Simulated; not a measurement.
A bare Os wire along [11-20], 9 atoms a period, relaxed period 2.664 Å, atoms relaxed at each strain.

```json
[
 {"strain": "-0.015", "energy (meV a period)": "+65.5", "axial force (nN)": "-5.36"},
 {"strain": "+0.015", "energy (meV a period)": "+59.9", "axial force (nN)": "+4.65"}
]
```

Method: PBE (plane waves to 420 eV, PAW). Mesh 1×1×22. No spin polarisation, so a magnetic state wasn't tested. One-dimensional cell, images about 11 Å apart. An idealised model, cut from the bulk lattice. It keeps the symmetry and period of its start, so it need not be a minimum against all distortions. Values not marked SOC lack spin–orbit coupling. Buckling under compression is shut out by symmetry and the short period. Energies are free energies at a Fermi–Dirac width of 0.05 eV, from the unstrained cell.

Largest distance between nuclei across the axis 6.1 Å.

### Question
Work out the axial stiffness dF/dε in two ways, and what it means for a modulus.

### Answer
From the forces: (+4.65 − (-5.36))/0.030 = 334 nN. From the energies: (E₊ + E₋)/(ε² c) = 0.1254 eV/(0.015² × 2.664 Å) = 209.2 eV/Å = 335 nN. The two agree to within 1 %. A modulus needs an area, which is a convention at this size: a disc as wide as the nuclei (6.1 Å) gives 1143 GPa, one 2.5 Å wider 575 GPa.
